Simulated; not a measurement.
Results of LDA (PAW) for antiferromagnetic (type II) rock-salt FeO.

Run with plane-wave cutoff 930 eV, 14×14×14 k mesh, Fermi–Dirac smearing 0.01 eV, spin-polarised with opposed moments, scalar-relativistic PAW data made under PBE.

Starting structure:

```yaml
crystal:
  lattice:
    - [4.33000, 2.16500, 2.16500]
    - [2.16500, 4.33000, 2.16500]
    - [2.16500, 2.16500, 4.33000]
  atoms:
    - { symbol: Fe, position: [0.00000, 0.00000, 0.00000] }
    - { symbol: Fe, position: [0.50000, 0.50000, 0.50000] }
    - { symbol: O, position: [0.25000, 0.25000, 0.25000] }
    - { symbol: O, position: [0.75000, 0.75000, 0.75000] }
```

Into what structure does the relaxation of cell and atoms lead at this level, with the symmetry of the start kept?

The volume shrinks by 13 %; final space group R-3m.
```yaml
crystal:
  lattice:
    - [4.41800, 2.47996, 2.47996]
    - [2.47996, 4.41800, 2.47996]
    - [2.47996, 2.47996, 4.41800]
  atoms:
    - { symbol: Fe, position: [0.00000, 0.00000, 0.00000] }
    - { symbol: Fe, position: [0.50000, 0.50000, 0.50000] }
    - { symbol: O, position: [0.25000, 0.25000, 0.25000] }
    - { symbol: O, position: [0.75000, 0.75000, 0.75000] }
```

Note: the solid has no gap at this level, which affects its response.
